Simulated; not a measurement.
# A computed series for Cu3N: alloy series

Consider Cu₃N (space group Pm-3m, No. 221; a = 3.765 Å).

The other end (x = 1) is Zn3N (space group Pm-3m, No. 221; a hypothetical phase, not in the database extracts checked): 16.82 Å³/atom, gap zero; this end may not be an ambient phase.

Zn replaces a fraction x of Cu; each row is one arrangement (x, atoms in the cell, starting space group or random), fully relaxed.

All numbers come from PBEsol (PAW; 420 eV plane waves; scalar-relativistic without spin-orbit coupling).

| Zn fraction x | volume per atom (Å³/atom) |
|---|---|
| 0 | 13.341 |
| 0.333 (Pmma, 8 atoms) | 14.311 |
| 0.333 (Pmm2, 8 atoms) | 14.195 |
| 0.333 (P4/mmm, 8 atoms) | 14.335 |
| 0.667 (Pmm2, 8 atoms) | ? |
| 1 | 16.817 |

**Question.** Fit V(x) = (1 − x) V(0) + x V(1) − b x(1 − x) with the ends held (b = 0 is Vegard's rule) to the rows shown and predict the withheld row.

**Answer.** Least squares on the printed values gives b = 0.98 Å³/atom, against 15.659 Å³/atom from the straight line alone (largest residual 0.085 Å³/atom); this predicts 15.441 Å³/atom, and the run gives 14.739 Å³/atom, 0.702 lower.

Each cell is one ordered arrangement of few atoms, which overstates ordering effects compared with a random alloy. No phonon test of stability was made. The final runs are not spin-polarised. An odd electron count without spin: Zn3N. Zn3N has a high density of states at the Fermi level and may be magnetic at this level. Under x(Zn) = 0.667, 8 atoms, Pmm2 the cell changed shape so far that it is another structure. Gaps under 0.05 eV, about the width of the smearing, are given as zero. The zero or small gap of Cu3N and ZnCu2N can change with the level of theory.
